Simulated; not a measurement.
C: energy against strain

C (diamond, Fd-3m, 5.695 Å³/atom at rest) under an equal strain ε in the (111) plane with the normal axis free, as in a coherent film. PBE in a plane-wave DFT program (PAW, default set), 420 eV, 16×16×16 Γ-centred mesh, Fermi-Dirac smearing 0.05 eV; ions are relaxed within the symmetry of each cell.

Here s stands for strain and y for E less E0.

| strain (%) | E less E0 (meV/atom) |
|---|---|
| -1.25 | 7.06 |
| -0.83 | 3.10 |
| -0.42 | 0.79 |
| 0.00 | 0.00 |
| 0.42 | 0.76 |
| 0.83 | 2.96 |
| 1.25 | 6.63 |
| 2.50 | ? |

Taking a parabola for y over the 7 complete rows: Least squares gives y = 0.005 - 0.1372·s + 4.3798·s². Residuals (row less fit): 0.040, -0.036, -0.045, -0.005, 0.040, 0.052, -0.047; standard error 0.054 (degrees of freedom: 4). Twice the quadratic coefficient over the volume, 2 × 4.3798 meV × 10⁴ × 0.1602 / 5.695 Å³, is twice the biaxial elastic modulus of this plane = 2464 ± 19 GPa.

Problem. Estimate the missing y (s = 2.50); what did the run itself give?

Solution. y = 0.005 - 0.1372 × 2.50 + 4.3798 × 2.50² = 27.036 meV/atom. The calculation gives 25.70 meV/atom, 1.336 meV/atom below the prediction (5.2 % of the range of y in the table). The row lies outside the fitted rows, so this is an extrapolation. From the scatter of the fitted rows alone, a prediction at this place has a standard error of 0.205 meV/atom, so the miss is 6.5 times that.

One order more, fitted to all 13 runs of the series, follows each within 0.02, so the miss is the next term of a smooth law. Rows are the converged runs of the series near zero and its far end; series whose fitted rows scatter by over a few per cent of the range, as at a crossing or softening among them, aren't shown in this form. Most that stay on the fit to the last digits aren't either.
